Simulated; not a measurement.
Model: C(100) 2x1 dimer surface, 2 rows of 3 dimers, 6 layers, bottom layer H-capped and fixed, every top atom capped by H; cell 10.1 x 7.5 Å; about 4 Å thick over the host's atoms, 24 atoms held. Method: PBE-D3(BJ) (plane waves to 420 eV, PAW). Sampling: 1x2x1 k points. The slab states are spin-polarised. Results hold for this slab, coverage and mesh. Energies are static: no zero-point or thermal part. Each state was relaxed from one prepared geometry.

End state of this step: SiF3 abstracts H from the surface. Atoms near the product:

```csv
atom,x (Å),y (Å),z (Å)
C(1),2.709,0.629,6.359
H(14),3.134,0.631,7.371
C(17),2.711,3.144,6.357
H(30),3.137,3.144,7.368
C(33),2.709,5.659,6.359
H(46),3.134,5.657,7.371
C(48),6.097,0.625,6.361
H(62),8.169,0.627,7.370
H(63),5.672,0.620,7.371
C(64),6.115,3.144,6.289
C(65),7.737,3.144,6.356
H(78),8.156,3.144,7.372
H(79),6.809,3.139,9.200
C(80),6.097,5.663,6.361
H(94),8.169,5.661,7.370
H(95),5.672,5.668,7.371
Si(a0),5.445,3.142,9.736
F(a1),4.626,4.434,9.301
F(a2),5.500,3.142,11.327
F(a3),4.621,1.853,9.300
```

### Question
What energy does it take to move SiHF3 into the gas, one a cell, with the surface relaxed behind it, and what are its closest contacts before it leaves?

### Answer
0.30 eV. Its closest contacts to the rest of the cell: H(79)...H(78) 2.27 Å, F(a1)...H(95) 2.52 Å, F(a3)...H(63) 2.52 Å.
